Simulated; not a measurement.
For GaSb (model structure, started from the h-BN type, P6₃/mmc, No. 194, 4 atoms in the cell), PBEsol (PAW) gives:

lattice parameter a: 4.734 Å
c axis length: 5.724 Å
formation enthalpy: 0.122 eV/atom

Question: What does PBE-D3(BJ) (PAW) give for the same quantities?

Answer: 
- lattice constant a: 4.741 Å (grows by 0.1 %)
- lattice parameter c: 5.760 Å (grows by 0.6 %)
- formation enthalpy: 0.147 eV/atom (increases by 0.025 eV/atom)

Changes are worked out from the printed values.

Unless a cell is named, each level is at its own relaxed cell (PBEsol 27.77, PBE-D3(BJ) 28.04 Å³/atom).

Levels without +SOC leave out spin–orbit coupling, which shifts energies and cells of such heavy elements.

The program's density-functional and Hartree–Fock values are scalar-relativistic unless marked +SOC, with PAW data made under PBE.

A model structure was made by putting elements into a prototype or built by hand; it is no filed structure, need not be a known phase, and can be a saddle point held by its symmetry.

The program is a quantum-chemistry and plane-wave code.
